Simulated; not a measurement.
Consider this model of amorphous Hf32La4O70. The frame is taken from the quench, at a set temperature of 300 K (mean kinetic temperature of the stretch 325 K), run with the CHGNet potential and a short-range wall. O atoms were pushed apart under 1.9 Å during the dynamics, to hinder bonds among them. The volume is set by the preparation, not predicted. It is a model cell: composition and starting density were chosen by hand, and all elements were melted together. The stretch lasted under a few ps.

```
CELL_PARAMETERS angstrom
     11.43079     0.00000     0.00000
      0.00000    11.43079     0.00000
      0.00000     0.00000    11.43079
ATOMIC_POSITIONS crystal
  Hf 0.70048 0.23728 0.93527
  Hf 0.28528 0.50041 0.77939
  Hf 0.96820 0.86577 0.31721
  Hf 0.43226 0.24543 0.84605
  Hf 0.22697 0.08273 0.95050
  Hf 0.51288 0.70550 0.61453
  Hf 0.50809 0.27716 0.32387
  Hf 0.46296 0.57868 0.32803
  Hf 0.26153 0.84552 0.43802
  Hf 0.48753 0.01988 0.12885
  Hf 0.87337 0.68718 0.07509
  Hf 0.77865 0.97344 0.12463
  Hf 0.66523 0.09591 0.67092
  Hf 0.55181 0.95251 0.45267
  Hf 0.03394 0.39751 0.96247
  Hf 0.59127 0.73189 0.11368
  Hf 0.04449 0.49846 0.23377
  Hf 0.34375 0.47757 0.08409
  Hf 0.98600 0.17573 0.10278
  Hf 0.91068 0.61268 0.77873
  Hf 0.37413 0.96020 0.70117
  Hf 0.78478 0.40019 0.15396
  Hf 0.10105 0.05029 0.57005
  Hf 0.92149 0.02700 0.82645
  Hf 0.84682 0.87612 0.58686
  Hf 0.40623 0.76649 0.89826
  Hf 0.10483 0.80414 0.84448
  Hf 0.61250 0.51501 0.89225
  Hf 0.08858 0.58194 0.55890
  Hf 0.77108 0.16195 0.35450
  Hf 0.25569 0.10003 0.27309
  Hf 0.22248 0.33812 0.47335
  La 0.91494 0.29222 0.64962
  La 0.77528 0.60198 0.41138
  La 0.24381 0.75637 0.15713
  La 0.54978 0.40618 0.59938
  O  0.46741 0.84720 0.04380
  O  0.77587 0.58808 0.88805
  O  0.05433 0.34626 0.14069
  O  0.77931 0.96880 0.74460
  O  0.87337 0.05762 0.00259
  O  0.43619 0.59098 0.50642
  O  0.11165 0.09320 0.18093
  O  0.23808 0.71912 0.93607
  O  0.39838 0.96430 0.32330
  O  0.92304 0.85648 0.15033
  O  0.92742 0.52672 0.57185
  O  0.42070 0.62275 0.12585
  O  0.31920 0.11993 0.78432
  O  0.11059 0.47015 0.40872
  O  0.87397 0.46796 0.29464
  O  0.94984 0.51915 0.06385
  O  0.22145 0.92801 0.61925
  O  0.59753 0.12385 0.39213
  O  0.71628 0.99034 0.52127
  O  0.50432 0.05245 0.60104
  O  0.65272 0.39809 0.02169
  O  0.36719 0.65187 0.75069
  O  0.62737 0.79269 0.52049
  O  0.08678 0.65712 0.72282
  O  0.98884 0.89171 0.72099
  O  0.21470 0.47399 0.62776
  O  0.54593 0.66894 0.93834
  O  0.41169 0.84768 0.53738
  O  0.85479 0.22469 0.20523
  O  0.73821 0.80632 0.05473
  O  0.08391 0.96207 0.92913
  O  0.42204 0.46990 0.92673
  O  0.20342 0.55911 0.16463
  O  0.43189 0.42351 0.23204
  O  0.69108 0.24861 0.60822
  O  0.98905 0.95757 0.48550
  O  0.40604 0.32443 0.45543
  O  0.63950 0.09813 0.05418
  O  0.97349 0.72694 0.92610
  O  0.43104 0.16721 0.21398
  O  0.59125 0.57013 0.70102
  O  0.85121 0.01883 0.27851
  O  0.01090 0.12387 0.71679
  O  0.35018 0.21438 0.99173
  O  0.58258 0.69859 0.28869
  O  0.38360 0.36587 0.73324
  O  0.18909 0.46619 0.94048
  O  0.20810 0.04400 0.42887
  O  0.86946 0.20243 0.47283
  O  0.80895 0.18220 0.80559
  O  0.56783 0.13881 0.82300
  O  0.30011 0.00885 0.10271
  O  0.61485 0.92812 0.19931
  O  0.67106 0.30799 0.27634
  O  0.60320 0.34887 0.81347
  O  0.13041 0.72767 0.48409
  O  0.33246 0.71433 0.33296
  O  0.48996 0.84274 0.75488
  O  0.83171 0.71507 0.66101
  O  0.99271 0.66811 0.22666
  O  0.96212 0.43313 0.80267
  O  0.15004 0.87301 0.29389
  O  0.13117 0.22376 0.56327
  O  0.09854 0.21805 0.95706
  O  0.29530 0.91666 0.85280
  O  0.84094 0.79518 0.41982
  O  0.72783 0.59820 0.13065
  O  0.84981 0.30385 0.01036
  O  0.61093 0.48967 0.40086
  O  0.22513 0.26076 0.32630
```

Method: PBE, scalar-relativistic without spin-orbit coupling (plane waves to 420 eV, PAW). Sampling: the zone centre alone; Fermi-Dirac width 0.02 eV; no spin polarisation.

Problem. What static pressure (without the ions' kinetic part) does the frame have on this sampling and cutoff?

Solution. -0.73 GPa

Problem. Give the forces on the atoms.

Solution. 
```
atom     Fx     Fy     Fz
----  -----  -----  -----
Hf1   -0.37  -0.63  -0.71
Hf2    0.54   1.56   2.41
Hf3    0.79  -0.19   0.42
Hf4   -0.06   0.29  -0.23
Hf5    0.66  -0.64  -0.01
Hf6   -1.02   0.10   0.94
Hf7   -0.24  -0.31  -1.10
Hf8    0.47   1.35   1.00
Hf9   -0.68  -0.10  -0.56
Hf10  -0.55  -0.14   0.39
Hf11   0.87   0.28   0.49
Hf12  -1.23  -1.50  -0.43
Hf13   0.08  -0.19   0.96
Hf14  -1.12  -0.46  -0.16
Hf15  -0.05  -0.73  -0.36
Hf16  -0.15  -0.02   0.93
Hf17   0.73   0.06   1.04
Hf18  -0.75  -0.49   0.15
Hf19   0.42   0.35   0.12
Hf20  -0.91   0.07  -1.05
Hf21  -0.17   1.17  -1.10
Hf22  -0.55  -0.52   0.31
Hf23   0.91  -0.03   1.24
Hf24   0.63   0.32   0.51
Hf25  -0.36  -1.28   0.55
Hf26  -0.75   0.22  -2.20
Hf27   1.46   0.71  -0.71
Hf28   0.32   0.03  -1.26
Hf29   0.69   0.26  -0.60
Hf30  -0.72  -0.01  -1.12
Hf31   1.28  -1.28  -0.46
Hf32   0.22   0.52   0.31
La33  -0.32   0.26  -0.56
La34  -0.44   0.32   0.31
La35  -0.20   0.55   0.04
La36   0.00  -0.39  -0.31
O37   -0.52   1.17   0.74
O38    0.30  -0.17  -0.05
O39   -0.18  -0.60   0.08
O40   -0.46  -0.38  -1.21
O41    0.51   0.47   0.23
O42    0.20   0.02   0.18
O43   -1.48   0.19  -0.54
O44   -0.44  -0.06   0.78
O45    0.60  -0.06   0.18
O46   -0.59   0.13  -0.75
O47   -0.67  -0.49   0.57
O48    0.57   0.63   0.23
O49    0.00   0.31   0.14
O50    0.61  -0.37  -0.22
O51    0.08  -0.27  -0.54
O52   -0.46  -0.10  -0.07
O53   -0.44   0.03   0.15
O54   -0.81   0.26  -0.62
O55    0.98   0.82   0.50
O56   -0.18  -0.60   0.01
O57    0.11  -0.66   1.02
O58   -0.15  -0.56  -0.04
O59    0.05  -0.11  -0.12
O60   -0.28   0.29   1.46
O61    0.24  -0.11   0.13
O62   -1.03  -0.66  -1.78
O63    0.84  -0.01   0.92
O64    0.23   0.59   0.16
O65   -0.10   0.60   0.63
O66    0.17   1.06  -0.83
O67   -0.45   0.36  -0.60
O68    0.09  -0.22   0.13
O69   -0.15  -1.17  -0.11
O70   -0.19  -0.38  -0.28
O71   -0.04   0.89  -0.28
O72   -1.72  -0.81  -0.57
O73   -0.28   0.32   1.58
O74    0.00   0.64  -0.33
O75   -0.49  -0.60  -0.75
O76   -0.16   0.20   0.37
O77    0.60  -0.06   0.69
O78    0.13  -0.97   0.37
O79    0.19  -0.07  -0.38
O80   -0.15   0.11   0.21
O81   -0.12  -0.28  -0.49
O82   -0.38  -0.04  -1.34
O83    0.90  -0.08  -0.97
O84    0.06  -0.62   0.65
O85    1.88   0.76   1.47
O86   -0.39   0.10  -0.03
O87    0.49  -1.13   0.04
O88    0.44  -0.05  -1.05
O89    0.57  -0.64   0.99
O90    0.96   0.32  -0.82
O91    0.30   0.16   0.70
O92    0.32   0.81  -0.33
O93   -0.03   0.10   0.28
O94    0.49  -0.60   0.35
O95    0.17   0.54   0.07
O96   -0.65   0.90   0.30
O97    0.08   0.65   0.25
O98   -0.75  -0.11  -0.08
O99    0.11   1.47  -0.50
O100  -0.82  -0.42  -0.12
O101  -0.20  -0.26   0.81
O102   1.20  -0.04  -0.41
O103   0.28  -0.80   0.45
O104   1.16   0.31  -0.50
O105  -0.47  -0.24   0.50
O106  -0.13   0.06  -0.84
```
(forces in eV/Å)
